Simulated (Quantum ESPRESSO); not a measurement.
Worked example: self-consistent single point of Mg2Pd (I4mm, 3 atoms in the cell) in Quantum ESPRESSO

Method: PBEsol, SSSP 1.1.2 efficiency (PBE) pseudopotentials (plane waves; Quantum ESPRESSO).

Input:

```fortran
&control
    calculation = 'scf',
    prefix = 'pwscf',
    outdir = './tmp',
    pseudo_dir = './',
    tprnfor = .true.,
    tstress = .true.,
/
&system
    ibrav = 0,
    nat = 3,
    ntyp = 2,
    ecutwfc = 60,
    ecutrho = 480,
    occupations = 'smearing',
    smearing = 'fd',
    degauss = 0.0073499,
    input_dft = 'pbesol',
/
&electrons
    conv_thr = 1.0d-10,
    mixing_beta = 0.7,
/
ATOMIC_SPECIES
Mg    24.3050  Mg.pbe-n-kjpaw_psl.0.3.0.UPF
Pd   106.4200  Pd_ONCV_PBE-1.0.oncvpsp.upf
ATOMIC_POSITIONS crystal
Mg    0.6521560000    0.6521560000    0.0000000000
Mg    0.3527800000    0.3527800000    0.0000000000
Pd    0.0000000000    0.0000000000    0.0000000000
K_POINTS automatic
7 7 7  0 0 0
CELL_PARAMETERS angstrom
  -1.6281250000     1.6281250000     5.0653160000
   1.6281250000    -1.6281250000     5.0653160000
   1.6281250000     1.6281250000    -5.0653160000
```

Output (repeated stretches shortened):

```
     file Mg.pbe-n-kjpaw_psl.0.3.0.UPF: wavefunction(s)  3S renormalized

     Message from routine setup:
     using ibrav=0 with symmetry is DISCOURAGED, use correct ibrav instead
     G-vector sticks info
     --------------------
     sticks:   dense  smooth     PW     G-vecs:    dense   smooth      PW
     Sum        3185    1583    499                64423    22811    3987

     bravais-lattice index     =            0
     lattice parameter (alat)  =      10.5146  a.u.
     unit-cell volume          =     362.4421 (a.u.)^3
     number of atoms/cell      =            3
     number of atomic types    =            2
     number of electrons       =        22.00
     number of Kohn-Sham states=           15
     kinetic-energy cutoff     =      60.0000  Ry
     charge density cutoff     =     480.0000  Ry
     scf convergence threshold =      1.0E-10
     mixing beta               =       0.7000
     number of iterations used =            8  plain     mixing
     Exchange-correlation= PBESOL
                           (   1   4  10   8   0   0   0)

     crystal axes: (cart. coord. in units of alat)
               a(1) = (  -0.292613   0.292613   0.910360 )
               a(2) = (   0.292613  -0.292613   0.910360 )
               a(3) = (   0.292613   0.292613  -0.910360 )

     reciprocal axes: (cart. coord. in units 2 pi/alat)
               b(1) = (  0.000000  1.708739  0.549233 )
               b(2) = (  1.708739  0.000000  0.549233 )
               b(3) = (  1.708739  1.708739  0.000000 )

     ./Mg.pbe-n-kjpaw_psl.0.3.0.UPF
     Pseudo is Projector augmented-wave + core cor, Zval =  2.0
     Shape of augmentation charge: PSQ
     Using radial grid of 1129 points,  4 beta functions with:
     Q(r) pseudized with 0 coefficients

     ./Pd_ONCV_PBE-1.0.oncvpsp.upf
     Pseudo is Norm-conserving, Zval = 18.0
     Using radial grid of 1410 points,  6 beta functions with:

     atomic species   valence    mass     pseudopotential
     Mg                2.00    24.30500     Mg( 1.00)
     Pd               18.00   106.42000     Pd( 1.00)

      8 Sym. Ops. (no inversion) found

   Cartesian axes

     site n.     atom                  positions (alat units)
         1        Mg     tau(   1) = (   0.0000000   0.0000000   1.1873931  )
         2        Mg     tau(   2) = (   0.0000000   0.0000000   0.6423134  )
         3        Pd     tau(   3) = (   0.0000000   0.0000000   0.0000000  )

     number of k points=    40  Fermi-Dirac smearing, width (Ry)=  0.0073
                       cart. coord. in units 2pi/alat
        k(    1) = (   0.0000000   0.0000000   0.0000000), wk =   0.0058309
        k(    2) = (   0.2441056   0.2441056   0.0000000), wk =   0.0233236
        k(    3) = (   0.4882112   0.4882112   0.0000000), wk =   0.0233236
   [... 37 lines left out ...]

     Dense  grid:    64423 G-vectors     FFT dimensions: (  75,  75,  75)

     Smooth grid:    22811 G-vectors     FFT dimensions: (  54,  54,  54)

     Initial potential from superposition of free atoms

     starting charge      21.9978, renormalised to      22.0000

     Self-consistent Calculation

     iteration #  1     ecut=    60.00 Ry     beta= 0.70
     Davidson diagonalization with overlap
     ethr =  1.00E-02,  avg # of iterations =  4.3

     total energy              =    -318.30295975 Ry
     estimated scf accuracy    <       0.48518487 Ry

     iteration #  2     ecut=    60.00 Ry     beta= 0.70
     Davidson diagonalization with overlap
     ethr =  2.21E-03,  avg # of iterations =  3.1

     total energy              =    -317.85577755 Ry
     estimated scf accuracy    <       4.92181326 Ry

     iteration #  3     ecut=    60.00 Ry     beta= 0.70
     Davidson diagonalization with overlap
     ethr =  2.21E-03,  avg # of iterations =  2.3

     total energy              =    -318.59759872 Ry
     estimated scf accuracy    <       0.03756477 Ry

   [... 7 blocks of this kind left out ...]

     iteration # 11     ecut=    60.00 Ry     beta= 0.70
     Davidson diagonalization with overlap
     ethr =  1.21E-11,  avg # of iterations =  5.6

     total energy              =    -318.59901072 Ry
     estimated scf accuracy    <          7.1E-10 Ry

     iteration # 12     ecut=    60.00 Ry     beta= 0.70
     Davidson diagonalization with overlap
     ethr =  3.22E-12,  avg # of iterations =  2.7

     End of self-consistent calculation

          k = 0.0000 0.0000 0.0000 (  2831 PWs)   bands (ev):

   -75.8682 -41.4822 -41.4563 -41.4563   1.2924   4.5804   4.9989   6.2061
     6.2061   6.5947   7.5256   8.9673  15.3543  16.2576  16.2576

          k = 0.2441 0.2441 0.0000 (  2839 PWs)   bands (ev):

   -75.8676 -41.4812 -41.4620 -41.4618   1.9073   4.9426   5.2349   5.7344
     5.9826   6.2962   8.5619   9.1868  13.2588  14.3837  14.6522

   [... 38 blocks of this kind left out ...]

     the Fermi energy is     8.6394 ev

!    total energy              =    -318.59901072 Ry
     estimated scf accuracy    <          3.6E-11 Ry
     smearing contrib. (-TS)   =      -0.00292220 Ry
     internal energy E=F+TS    =    -318.59608852 Ry

     The total energy is F=E-TS. E is the sum of the following terms:
     one-electron contribution =    -196.51401832 Ry
     hartree contribution      =     103.94024840 Ry
     xc contribution           =     -27.85435805 Ry
     ewald contribution        =    -137.26379609 Ry
     one-center paw contrib.   =     -60.90416446 Ry

     convergence has been achieved in  12 iterations

     Forces acting on atoms (cartesian axes, Ry/au):

     atom    1 type  1   force =     0.00000000    0.00000000   -0.01333534
     atom    2 type  1   force =     0.00000000    0.00000000    0.01032581
     atom    3 type  2   force =    -0.00000000    0.00000000    0.00300953

     Total force =     0.017132     Total SCF correction =     0.000001

          total   stress  (Ry/bohr**3)                   (kbar)     P=      -20.37
  -0.00010420  -0.00000000   0.00000000          -15.33       -0.00        0.00
  -0.00000000  -0.00010420  -0.00000000           -0.00      -15.33       -0.00
   0.00000000  -0.00000000  -0.00020694            0.00       -0.00      -30.44

   JOB DONE.
```

The run converged in 12 iterations.

The starting cell comes from a database of computed structures (which also holds hypothetical and non-ambient phases and stackings), without a prior relaxation at this level. Its lattice was rescaled by up to half a per cent. One atom was moved a little off its site on purpose. Spin polarisation is off.

Cost on one core of a shared machine: roughly 50 s.
